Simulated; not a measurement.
Start from Cs in the bcc (W type) structure (space group Im-3m, No. 229; a = 6.007 Å; relaxed with 0.1 eV smearing).

Calculations: PBEsol, without spin-orbit coupling.

Before the change:

The pressure comes out as 0.0 GPa.

It is then changed as follows: an isotropic linear strain of −1.00 %, atoms relaxed at fixed cell.

Problem. How does this affect the energy relative to the base and pressure?

Solution. The energy grows by 0.7 meV/atom; the pressure rises from 0.00 GPa to 0.07 GPa, a small rise in absolute terms because Cs is very soft.

No phonon test of stability was made. The final runs are not spin-polarised.
